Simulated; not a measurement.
**Response to strain in ZrSe2**

Base system: ZrSe2 in the CdI2 type structure (space group P-3m1, No. 164; a = 3.735 Å, c = 6.032 Å; layered, stacked along the Cartesian z axis). Axes: x lies along a and z along c of the hexagonal cell.

Strains are applied to the cell and any free atomic positions relax.

The values are results of plane-wave PAW DFT at the PBE-D3(BJ) level (unnamed code 420 eV), no spin-orbit coupling, not measurements.

Candidates:
(a) tensor shear ε_xy = +1.51 %
(b) isotropic strain −3.02 %
(c) tensor shear ε_xy = −1.34 %

Notes on the quantities. energy relative to the base: free energy F.

Order them by energy relative to the base, highest first.

(b) isotropic strain −3.02 % (+27 meV/atom), (a) tensor shear ε_xy = +1.51 % (+3.1 meV/atom), (c) tensor shear ε_xy = −1.34 % (+2.4 meV/atom)

No phonon test of stability was made. All final runs are without spin polarisation.
